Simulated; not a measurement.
# Carrier doping in SrZrO3

Start from SrZrO$_{3}$ (space group P4mm, No. 99; a cell from a computed database, its experimental status unchecked).

```yaml
crystal:
  lattice:
    - [4.11124, 0.00000, 0.00000]
    - [0.00000, 4.11124, 0.00000]
    - [0.00000, 0.00000, 4.19202]
  atoms:
    - { symbol: Sr, position: [0.50000, 0.50000, 0.55391] }
    - { symbol: Zr, position: [0.00000, 0.00000, 0.00405] }
    - { symbol: O, position: [0.00000, 0.00000, 0.48199] }
    - { symbol: O, position: [0.50000, 0.00000, 0.95203] }
    - { symbol: O, position: [0.00000, 0.50000, 0.95203] }
```

Carriers are added at fixed cell with a uniform background; the Fermi–Dirac width is that of 300 K.

Level of theory: PBEsol (PAW; 420 eV plane waves; no spin-orbit coupling).

Notes on the quantities. Fermi level from band edge: Fermi level relative to the doped band's edge (positive inside the band; to 0.05 eV).

| change | Fermi level from band edge | gap between the host's bands | largest internal atomic displacement | gap character |
|---|---|---|---|---|
| undoped | – | 3.35 eV | – | indirect, R → Γ |
| electrons 2.0×10^21 cm⁻³ | +0.55 eV | 3.44 eV | 0.026 Å | indirect, R → Γ |
| electrons 3.0×10^21 cm⁻³ | +0.60 eV | 3.47 eV | 0.026 Å | indirect, R → Γ |
| electrons 5.0×10^21 cm⁻³ | +0.70 eV | 3.54 eV | 0.054 Å | indirect, A → Γ |
| electrons 7.0×10^21 cm⁻³ | +0.85 eV | 3.59 eV | 0.065 Å | indirect, A → Γ |
| holes 2.0×10^21 cm⁻³ | +0.10 eV | 3.47 eV | 0.016 Å | indirect, R → Γ |
| holes 3.0×10^21 cm⁻³ | +0.10 eV | 3.51 eV | 0.032 Å | indirect, A → Γ |
| holes 5.0×10^21 cm⁻³ | +0.15 eV | 3.61 eV | 0.062 Å | indirect, A → Γ |
| holes 7.0×10^21 cm⁻³ | +0.20 eV | 3.69 eV | 0.101 Å | indirect, A → Γ |

Carriers are added with a uniform compensating background; total energy and stress of such cells depend on the potential's zero and are not compared; many-body gap narrowing is missing at this level. Stability against distortions was not tested.
